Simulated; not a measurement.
## What uniaxial strain ε_xx = +1.02 % does to Mg2FeH6

Consider Mg2FeH6 (space group Fm-3m, No. 225; a = 6.3440 Å; non-magnetic). Axes: x, y, z lie along the cube axes.

Now apply this change: the cell is stretched by 1.02 % along x with no lateral relaxation; the atoms relax in the strained cell.

Calculations: PBEsol (PAW; 420 eV plane waves; without spin-orbit coupling). Settings: 9×9×9 k-points, 0.05 eV Fermi–Dirac smearing.

Volume per atom: 7.16 Å³ (base 7.09 Å³)
Shortest interatomic distance: 1.552 Å (base 1.550 Å)
Energy relative to the base (free energy F): +0.4 meV/atom
Pressure (mean of the normal stresses, compression positive): -0.83 GPa (base 0.01 GPa)
Band gap: 1.77 eV (base 1.80 eV)
Gap character: direct at X
Electron mass (principal values): 0.63, 0.65, 2.7 mₑ (at X) (base 0.64, 0.64, 2.9 mₑ (at X))
Largest internal atomic displacement: 0.014 Å
Stress (xx, yy, zz, yz, xz, xy; compression positive): (-1.72, -0.39, -0.39, 0.00, 0.00, 0.00) GPa

Final structure:

```
CELL_PARAMETERS angstrom
      0.00000     3.17202     3.17202
      3.20438     0.00000     3.17202
      3.20438     3.17202     0.00000
ATOMIC_POSITIONS crystal
  Mg 0.25000 0.25000 0.25000
  Mg 0.75000 0.75000 0.75000
  Fe 0.00000 0.00000 0.00000
  H  0.75541 0.24459 0.75541
  H  0.24459 0.75541 0.24459
  H  0.75776 0.24224 0.24224
  H  0.24224 0.75776 0.75776
  H  0.75541 0.75541 0.24459
  H  0.24459 0.24459 0.75541
```

Cost of the whole job for the changed cell (relaxation, final SCF and bands): roughly 40 core-seconds.

Effective masses come from finite differences of ±0.01 Å⁻¹. Stability against distortions was not tested. Seeded moments were not kept for the base. The final runs are not spin-polarised. Labels are those of the standard path for the cell's own space group.
